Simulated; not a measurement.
A 49-atom cell of Cl interstitial in hcp Ti, charge 0, off equilibrium (a step of a relaxation). Calculation: PBE, PAW (plane waves to 420 eV). 4×4×4 shifted k-points, no spin polarisation. The relaxation began from host sites. No random moves were made, so the site's symmetry is held. Other starts of this defect can end lower.

```
49
Lattice="8.816 0.000 0.000 0.000 10.180 0.000 0.000 0.000 9.303" Properties=species:S:1:pos:R:3 pbc="T T T"
Ti    -0.086     2.076     1.161
Ti     0.036     3.441     3.529
Ti     1.469     0.682     3.459
Ti     1.469     4.418     1.151
Ti     0.073     1.656     5.793
Ti     0.031     3.438     8.083
Ti     1.469     0.694     8.116
Ti     1.469     4.338     5.806
Ti    -0.346     6.770     1.158
Ti    -0.102     8.444     3.577
Ti     1.469     6.064     3.430
Ti     1.469     8.254     1.138
Ti     0.019     6.724     5.805
Ti    -0.110     8.442     8.038
Ti     1.469     6.072     8.180
Ti     1.469     9.303     5.797
Ti     3.025     2.076     1.161
Ti     2.903     3.441     3.529
Ti     4.402     0.912     3.498
Ti     4.430     4.347     1.154
Ti     2.865     1.656     5.793
Ti     2.908     3.438     8.083
Ti     4.397     0.915     8.105
Ti     4.472     4.181     5.804
Ti     3.285     6.770     1.158
Ti     3.041     8.444     3.577
Ti     4.450     5.896     3.571
Ti     4.287     9.453     1.154
Ti     2.919     6.724     5.805
Ti     3.049     8.442     8.038
Ti     4.448     5.893     8.039
Ti     4.466     9.383     5.801
Ti     5.877     1.708     1.149
Ti     5.877     3.373     3.429
Ti     7.352     0.912     3.498
Ti     7.324     4.347     1.154
Ti     5.877     1.736     5.803
Ti     5.877     3.380     8.183
Ti     7.357     0.915     8.105
Ti     7.282     4.181     5.804
Ti     5.877     6.811     1.151
Ti     5.877     8.540     3.416
Ti     7.305     5.896     3.571
Ti     7.467     9.453     1.154
Ti     5.877     6.915     5.808
Ti     5.877     8.552     8.195
Ti     7.306     5.893     8.039
Ti     7.289     9.383     5.801
Cl     1.469     0.383     1.140
```

Problem. Which atoms (counted from 1) feel the largest forces, and how much energy is released by the end of this relaxation?

Solution. 
| atom | Fx | Fy | Fz | size (eV/Å) |
|---|---|---|---|---|
| Ti12 | 0.00 | -0.44 | 0.05 | 0.44 |
| Ti1 | -0.30 | -0.11 | -0.07 | 0.33 |
| Ti17 | 0.30 | -0.11 | -0.07 | 0.33 |
| Ti9 | 0.15 | 0.26 | -0.01 | 0.30 |
| Ti25 | -0.15 | 0.26 | -0.01 | 0.30 |
Relaxation lowers the energy by 0.076 eV.
